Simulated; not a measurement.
Base system: AlN in the zinc blende structure (space group F-43m, No. 216; a = 4.4032 Å).

(Cell as relaxed with PBE.)

Levels (PAW): PBE (420 eV, without spin-orbit coupling); PBEsol (420 eV, without spin-orbit coupling).

Each level relaxes its own structure.

```csv
base,PBE,PBEsol
volume per atom,10.67 Å³,10.49 Å³
lattice parameter a,4.403 Å,4.378 Å
band gap,3.31 eV,3.19 eV
```

Perturbation: electrons 5.0×10^21 cm⁻³, on a uniform background at fixed cell.

| quantity | PBE | PBEsol |
|---|---|---|
| gap character | indirect, Γ → X | indirect, Γ → X |
| shift of the gap caused by the change | -0.06 eV | -0.03 eV |
| gap between the host's bands | 3.25 eV | 3.16 eV |

PBE's shift of the gap caused by the change lies 0.03 eV below PBEsol's; PBE's gap between the host's bands lies 0.09 eV above PBEsol's; the two agree on the gap character. Neither level is exact; PBEsol is the comparison here, not a measurement.

Carriers are added with a uniform compensating background; total energy and stress of such cells depend on the potential's zero and are not compared; many-body gap narrowing is missing at this level. No phonon test of stability was made. This is not the structure that AlN has at room temperature and ambient pressure.
